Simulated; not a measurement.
Consider a (110) superlattice of 7 layers of AlP and 7 of InP (both in the zinc blende type), in-plane lattice that of AlAs; the cell holds Al7P14In7. Offsets are the edge of InP less that of AlP.

Methods: PBE (plane waves to 420 eV, PAW); HSE06 (plane waves to 420 eV, PAW). Geometries and values that name no level are of the first. No spin–orbit coupling; PBE gaps are too small against experiment. Its k-point mesh 6×4×1, Fermi–Dirac width 0.01 eV. HSE06 ran on meshes of its own (5×4×5); its edges and gaps are taken over the mesh and over extra points off it, mostly where PBE has its edges.

Question: Predict its period, gap and band alignment.

Answer: 
- period: 28.48 Å
- in-plane lattice vector: 4.051 Å
- strain of bulk AlP held on this lattice, in plane and along the normal: +4.01 and +3.97 %, then -2.02 %
- strain of bulk InP held on this lattice, in plane and along the normal: -3.85 and -3.89 %, then +2.99 %
- PBE gap of the superlattice over the mesh and listed points off it: 1.00 eV
- valence offset, InP less AlP (PBE): +0.50 eV
- conduction offset, InP less AlP (PBE): -0.44 eV
- alignment (PBE): type I (straddling)
- valence offset, InP less AlP (HSE06 edges on the PBE line-up): +0.55 eV
- conduction offset, InP less AlP (HSE06 edges on the PBE line-up): -0.31 eV
- alignment (HSE06 edges on the PBE line-up): type I (straddling)
